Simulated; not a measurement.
# A computed series for Sn: response to strain

Take Sn in the diamond structure (space group Fd-3m, No. 227; a = 6.5402 Å; relaxed with 0.1 eV smearing) as the base. Axes: x, y, z lie along the cube axes.

Strains are applied to the cell, with the other cell strains held at zero, and any free atomic positions relax.

Computed with PBEsol, scalar-relativistic without spin-orbit coupling.

Candidates:
(a) uniaxial strain ε_zz = −0.50 %
(b) uniaxial strain ε_zz = −2.00 %
(c) uniaxial strain ε_zz = −2.50 %
(d) uniaxial strain ε_zz = −3.00 %

Notes on the quantities. energy relative to the base: free energy F.

### Question
By roughly how many meV/atom does each strain raise the energy relative to the base?

### Answer
(a) uniaxial strain ε_zz = −0.50 % (+0.2 meV/atom), (b) uniaxial strain ε_zz = −2.00 % (+2.8 meV/atom), (c) uniaxial strain ε_zz = −2.50 % (+4.4 meV/atom), (d) uniaxial strain ε_zz = −3.00 % (+6.3 meV/atom)

Stability against distortions was not tested.
